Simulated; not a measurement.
# Step by step: surface energy of the Pt(110) slab, the mean of its two faces

We look at the surface energy of the Pt(110) slab, the mean of its two faces. Reaction: 13 Pt (fcc) → cell A.

A: a slab of Pt (fcc, Fm-3m) cut along (110), 13 atoms, rectangular cell of 3.97 × 2.81 Å (11.2 Å²), symmetry Pmmm within 0.02 Å, 16.6 Å thick under 16 Å of vacuum, in-plane vectors held at the crystal's; planes from bottom to top: Pt × 13; all atoms within 0.5 Å of the crystal's sites, in a cell too small to show a reconstruction; spin state with PBE: run without spin.

Setting: static, neutral cells (PAW) whose structures rest at the PBE level. The program runs with its PAW set soft_1. Other levels take these structures. The lattices are those relaxed with PBE, so at other levels the solids can be strained, which adds to the spread. A dispersion term (D3(BJ), or D4 for r2SCAN) was computed beside these levels and is taken off wherever the name lacks it. Spin-orbit coupling is left out.

Total energies of the cells in eV, at zero smearing width. They compare only within one column; the weights balance every element.

```tsv
cell	atoms	weight	PBE	LDA
A: Pt(110) slab	13	+1	-162818.60140	-159197.56251
Pt (fcc)	1	−13	-12524.71034	-12246.23182
```

PBE: (-162818.60140) − 13 × (-12524.71034) = 2.6330 eV; dividing by 2 × 11.155 Å² and converting at 16.022 J/m² per eV/Å² gives 1.89 J/m².

LDA: (-159197.56251) − 13 × (-12246.23182) = 3.4511 eV; dividing by 2 × 11.155 Å² and converting at 16.022 J/m² per eV/Å² gives 2.48 J/m².
